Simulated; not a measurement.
Consider a 16-atom cell of (Ti,Al)(N,C) started in the rock salt structure, site fractions Ti 0.375, Al 0.625, N 0.750, C 0.250, short-range order in the first shell -0.07 on the metal sites and -0.11 on the N/C sites (0 is random, a negative value favours unlike neighbours), space group Cm at the end. Its start:

```
CELL_PARAMETERS angstrom
     -0.01212     4.20220     4.20220
      4.18630    -0.00410     4.19419
      4.18630     4.19419    -0.00410
ATOMIC_POSITIONS crystal
  Ti 0.99983 0.00419 0.99759
  Ti 0.99179 0.00519 0.50519
  Al 0.00785 0.49571 0.99571
  Ti 0.99983 0.49759 0.50419
  Al 0.49928 0.99208 0.00794
  Al 0.49435 0.00466 0.50466
  Al 0.50033 0.50000 0.00000
  Al 0.49928 0.50794 0.49208
  N  0.25621 0.25185 0.24294
  C  0.25182 0.25047 0.75047
  N  0.27312 0.74097 0.24097
  N  0.25621 0.74294 0.75185
  N  0.74393 0.25446 0.24954
  C  0.74601 0.25185 0.75185
  N  0.73625 0.75057 0.25057
  N  0.74393 0.74954 0.75446
```

Method: r2SCAN (plane waves to 500 eV, PAW). No spin–orbit coupling; the runs are not spin-polarised. Its k-point mesh 6×6×6, Fermi–Dirac width 0.05 eV.

### Question
Predict the alloy's volume and bond lengths.

### Answer
The volume per atom is 9.03 Å³, the Al–N bonds is 2.062 Å on average, from 2.028 to 2.093 (23) and the N–Ti bonds comes out as 2.130 Å on average, from 2.103 to 2.188 (13). The Al–C bonds is 2.083 Å on average, from 2.073 to 2.090 (7) and the C–Ti bonds comes out as 2.055 Å on average, from 2.040 to 2.072 (5). Every atom keeps six neighbours of the other sublattice, so the relaxed cell is still a distorted rock salt structure.
